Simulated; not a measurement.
We consider L1₂ (Cu3Au-type) Pt3Co, described by RPBE (plane waves, PAW).

Numerical settings: plane-wave cutoff 520 eV, 14×14×14 k mesh, Fermi–Dirac smearing 0.05 eV, spin-polarised with parallel moments, scalar-relativistic PAW data made under PBE.

Pressure at four volumes; x = ln(V/14.964 Å³). One pressure is withheld.

```
V (Å³/atom)        x  P (GPa)
-----------  -------  -------
14.066       -0.0619        ?
14.365       -0.0409     9.50
14.964        0.0000     0.03
15.862        0.0583   -10.36
```

Task: Pass a parabola P(x) through the three rows shown, estimate the bulk modulus and its pressure derivative near zero pressure, and predict the withheld pressure.

Result: Slopes between the rows: (0.03 − (9.50))/(0.0000 − (-0.0409)) = -231.54 and (-10.36 − (0.03))/(0.0583 − (0.0000)) = -178.22 GPa. Their difference over the span 0.0992 is c = 53.32/0.0992 = 537.5 GPa, so P(x) = 9.50 + (-231.54)(x − (-0.0409)) + 537.5 (x − (-0.0409))(x − (0.0000)). At the middle row B = −dP/dx = −[-231.54 + 537.5 × 0.0409] = 209.6 GPa, and B′ = dB/dP = 2c/B = 5.1. At x = -0.0619 the parabola gives 15.06 GPa; the run gives 15.21 GPa. The Birch–Murnaghan fit to the energies at all volumes has B0 = 208 GPa and B′ = 5.3.

Spin–orbit coupling is not included.

The program is a first-principles code.
